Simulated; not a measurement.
Results of r²SCAN-D4 (PAW) for ZnSnP2 (I-42d, No. 122, 8 atoms in the cell; start mp-4175).

Settings: plane-wave cutoff 500 eV, 10×10×10 k mesh, gaussian smearing 0.02 eV, scalar-relativistic PAW data made under PBE.

Cell (relaxed at this level):

```
CELL_PARAMETERS angstrom
     -2.81441     2.81441     5.64296
      2.81441    -2.81441     5.64296
      2.81441     2.81441    -5.64296
ATOMIC_POSITIONS crystal
  Zn 0.75000 0.25000 0.50000
  Zn 0.00000 0.00000 0.00000
  Sn 0.25000 0.75000 0.50000
  Sn 0.50000 0.50000 0.00000
  P  0.37500 0.35284 0.47784
  P  0.64716 0.12500 0.02216
  P  0.87500 0.89716 0.52216
  P  0.10284 0.62500 0.97784
```

Problem. Estimate the band gap that the calculation returns.

Solution. 
* **band gap**: 1.31 eV (on the SCF k mesh)

Note: the relaxation could not lower the start's symmetry, so the cell can be a saddle point above a distorted one.

Spin–orbit coupling is not included.

Static lattice: no zero-point or thermal effects.

It cost around 6 core-minutes (rough) of CPU time.

A start named mp-… is a Materials Project structure, which need not be a measured phase.
